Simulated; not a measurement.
# La2O3: alloy series

Start from La₂O₃ (space group P-3m1, No. 164; a = 3.935 Å, c = 6.126 Å).

The other end (x = 1) is Ba₂O₃ (space group P-3m1, No. 164; ferromagnetic; a hypothetical phase, not in the database extracts checked): 20.38 Å³/atom, gap zero; this end may not be an ambient phase.

Ba replaces a fraction x of La; each row is one arrangement (x, atoms in the cell, starting space group or random), fully relaxed.

Level of theory: Kohn–Sham DFT with the r2SCAN functional, run with PAW and 500 eV plane waves, without spin-orbit coupling.

Notes on the quantities. deviation of the volume from the linear: Vegard-type) interpolation.

```tsv
variant	density	deviation of the volume from the linear	shortest interatomic distance
base	6.58 g/cm³	–	2.366 Å
x(Ba) = 0.25, 10 atoms, Pm	6.18 g/cm³	+0.3 %	2.327 Å
x(Ba) = 0.5, 10 atoms, P-3m1	5.92 g/cm³	-1.1 %	2.386 Å
x(Ba) = 0.75, 10 atoms, Cm	5.74 g/cm³	-3.6 %	1.448 Å
```

The magnetic state is the one reached from the starting moments; the real material's order can differ, and small cells can't hold many antiferromagnetic ones. A trial with spin polarisation found a lower state for one case, which could not be relaxed; the values given are those without spin. Each cell is one ordered arrangement of few atoms, which overstates ordering effects compared with a random alloy. Whether these cells are dynamically stable was not tested. Spin-polarised in the final run: Ba2O3 and BaLaO3; the other runs are not. An odd electron count without spin: BaLa3O6 and Ba3LaO6. BaLa3O6 and Ba3LaO6 have a high density of states at the Fermi level and may be magnetic at this level.
